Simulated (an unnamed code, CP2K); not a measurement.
A CP2K input for a self-consistent single point of Ta2O5 (I4/mmm, 7 atoms in the cell) (DFT LDA (Pade form), GPW, DZVP-MOLOPT-SR-GTH basis, GTH-PADE potentials (GTH_POTENTIALS)):

```
&GLOBAL
  PROJECT bulk
  RUN_TYPE ENERGY_FORCE
  PRINT_LEVEL LOW
&END GLOBAL
&FORCE_EVAL
  METHOD Quickstep
  STRESS_TENSOR ANALYTICAL
  &DFT
    BASIS_SET_FILE_NAME BASIS_MOLOPT
    POTENTIAL_FILE_NAME GTH_POTENTIALS
    &QS
      METHOD GPW
      EPS_DEFAULT 1E-11
    &END QS
    &MGRID
      CUTOFF 500
      REL_CUTOFF 60
      NGRIDS 5
    &END MGRID
    &SCF
      SCF_GUESS ATOMIC
      EPS_SCF 1E-7
      MAX_SCF 100
      ADDED_MOS 10
      &DIAGONALIZATION
        ALGORITHM STANDARD
      &END DIAGONALIZATION
      &MIXING
        METHOD BROYDEN_MIXING
        ALPHA 0.2
        NBUFFER 10
        BETA 1
      &END MIXING
    &END SCF
    &KPOINTS
      SCHEME MONKHORST-PACK 6 6 6
      GAMMA_CENTERED T
    &END KPOINTS
    &XC
      &XC_FUNCTIONAL PADE
      &END XC_FUNCTIONAL
    &END XC
    &PRINT
      &MO
        EIGENVALUES T
        OCCUPATION_NUMBERS T
        NDIGITS 8
        FILENAME mo
        &EACH
          QS_SCF 0
        &END EACH
        ADD_LAST NUMERIC
      &END MO
      &MULLIKEN OFF
      &END MULLIKEN
    &END PRINT
  &END DFT
  &SUBSYS
    &CELL
      A 5.96442200 0.00000000 0.00000000
      B 1.43544100 5.78911400 0.00000000
      C -3.69993100 -2.89455700 3.67510300
      PERIODIC XYZ
    &END CELL
    &COORD
      Ta       1.46583886     1.14676559     0.00000000
      Ta       5.93402414     4.64234841     0.00000000
      O        0.00000000     0.00000000     0.00000000
      O        2.98221100     0.00000000     0.00000000
      O       -1.84996550    -1.44727850     1.83755150
      O        0.71772050     2.89455700     0.00000000
      O        1.84996600     1.44727850     1.83755150
    &END COORD
    &KIND Ta
      BASIS_SET DZVP-MOLOPT-SR-GTH
      POTENTIAL GTH-PADE-q13
    &END KIND
    &KIND O
      BASIS_SET DZVP-MOLOPT-SR-GTH
      POTENTIAL GTH-PADE-q6
    &END KIND
  &END SUBSYS
  &PRINT
    &FORCES ON
    &END FORCES
    &STRESS_TENSOR ON
    &END STRESS_TENSOR
  &END PRINT
&END FORCE_EVAL
```

Q: Write the same calculation as an input for the unnamed code.

A: One input that does it (others would too):

Unnamed-code input:
```yaml
crystal:
  lattice:
    - [-2.598690, 2.598690, 4.697654]
    - [2.598690, -2.598690, 4.697654]
    - [2.598690, 2.598690, -4.697654]
  atoms:
    - { symbol: Ta, position: [0.198090, 0.198090, 0.000000] }
    - { symbol: Ta, position: [0.801910, 0.801910, 0.000000] }
    - { symbol: O, position: [0.000000, 0.000000, 0.000000] }
    - { symbol: O, position: [0.500000, 0.000000, 0.000000] }
    - { symbol: O, position: [0.000000, 0.000000, 0.500000] }
    - { symbol: O, position: [0.000000, 0.500000, 0.000000] }
    - { symbol: O, position: [0.500000, 0.500000, 0.500000] }
basis:
  ecutwfc: 420.0
kpoints:
  mp_grid: { grid: [6, 6, 6] }
hamiltonian:
  xc: lda
  pseudopotentials: { paw: { folder: ./paw }, kind: paw }
scf:
  occupations: { method: fixed }
output:
  forces: true
  eigenvalues: true
  stress: true
```

Basis settings and potentials, where a program has them, do not carry over. This input uses DFT, LDA (PW92), plane waves, PAW files made with PBE. LDA parametrisations can differ slightly between programs.

The starting cell comes from a database of computed structures (which also holds hypothetical and non-ambient phases and stackings), without a prior relaxation at this level. For this run, on top of that: lattice scaled by 0.98.
